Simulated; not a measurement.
**A computed series for Tl: response to strain**

Base system: Tl in the hcp (Mg type) structure (space group P6_3/mmc, No. 194; a = 3.476 Å, c = 5.472 Å; relaxed with 0.1 eV smearing).

Strains are applied to the cell and any free atomic positions relax.

Level of theory: PBEsol (PAW; 420 eV plane waves; spin-orbit coupling left out).

Notes on the quantities. energy relative to the base: free energy F; pressure: mean of the normal stresses, compression positive.

| variant | energy relative to the base | pressure | shortest interatomic distance |
|---|---|---|---|
| base | 0 meV/atom | 0.0 GPa | 3.393 Å |
| isotropic strain −3.00 % | ? | ? | 3.291 Å |
| isotropic strain −2.50 % | +20 meV/atom | 3.4 GPa | 3.308 Å |
| isotropic strain −2.00 % | +13 meV/atom | 2.6 GPa | 3.325 Å |
| isotropic strain −1.50 % | +7.0 meV/atom | 1.9 GPa | 3.342 Å |
| isotropic strain −1.00 % | +3.1 meV/atom | 1.2 GPa | 3.359 Å |
| isotropic strain −0.50 % | +0.7 meV/atom | 0.6 GPa | 3.376 Å |
| isotropic strain +1.50 % | +6.1 meV/atom | -1.4 GPa | 3.444 Å |
| isotropic strain +2.50 % | +16 meV/atom | -2.2 GPa | 3.478 Å |
| isotropic strain +3.00 % | +23 meV/atom | -2.5 GPa | 3.495 Å |

Q: Some entries are withheld; estimate them.

A: 
- isotropic strain −3.00 %, energy relative to the base: +30 meV/atom
- isotropic strain −3.00 %, pressure: 4.2 GPa

Stability against distortions was not tested.
